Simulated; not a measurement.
## SiO2 under a change: Si on a O site (antisite)

The reference is a 9-atom supercell of SiO2 (space group P3_121, No. 152; a = 4.921 Å, c = 5.417 Å) at its relaxed geometry.

Modification: one O atom is replaced by Si, atoms relaxed at fixed cell.

Level of theory: r2SCAN, no spin-orbit coupling. Settings: 7×7×7 k-points, 0.01 eV Fermi–Dirac smearing.

```tsv
quantity	base	changed	shift
pressure	0.0 GPa	11.3 GPa	+11.3 GPa
energy gained by relaxation	–	12.77 eV	–
```

Final structure:

```
Si4O5
1.0
    4.92134     0.00000     0.00000
   -2.46067     4.26201     0.00000
   -2.46067    -4.26201     5.41708
Si O
4 5
Cartesian
 -2.45683  -0.17570   4.60370
 -1.17060   1.84376   0.87003
 -1.15978  -1.71734   2.59409
 -3.98728   1.31085   4.36317
  3.40798   0.30119   0.45282
 -2.20195   2.61915   1.82282
 -3.37150  -1.52664   4.93093
  0.26360   1.85930   1.56158
 -1.62701  -0.25256   3.17773
```

Cost of the whole job for the changed cell (relaxation, final SCF and bands): around 26 core-minutes (rough).

Pristine quartz is non-magnetic; other spin states of the defect cell were not ruled out. The cell is small, so the values are those of an ordered compound at a high defect concentration; dilute-limit values will differ. The defect started on the O site, which has no point symmetry, so the relaxation was free of symmetry constraints; other starting positions may still lead to a lower structure. The defect cell is spin-polarised and ends with 2.0 μB.
